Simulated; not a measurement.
Take ZnInGaO₄ (space group R3m, No. 160; a = 3.315 Å, c = 25.751 Å (hexagonal axes)) as the base. This is an ordered model with Ga and Zn in separate layers; in the real crystal they share one site at random.

Levels (PAW): PBEsol (420 eV, scalar-relativistic without spin-orbit coupling); HSE06 (420 eV, no spin-orbit coupling).

Its gap is 1.17 eV with PBEsol and 2.98 eV with HSE06.

Modification: cell and atoms relaxed at a pressure of 7 GPa.

With PBEsol the gap becomes 1.32 eV.

Problem. If the HSE06 correction stayed the same, what would the HSE06 gap be, and what does the HSE06 run give?

Solution. A rigid correction of +1.81 eV gives 3.13 eV. The HSE06 run gives 3.17 eV, so the correction itself changes by +0.04 eV.

Single points use the geometry relaxed with PBEsol. Load acts through the strain it causes; cell and atoms are relaxed under it. Stability against distortions was not tested. No other phases were tried under pressure.
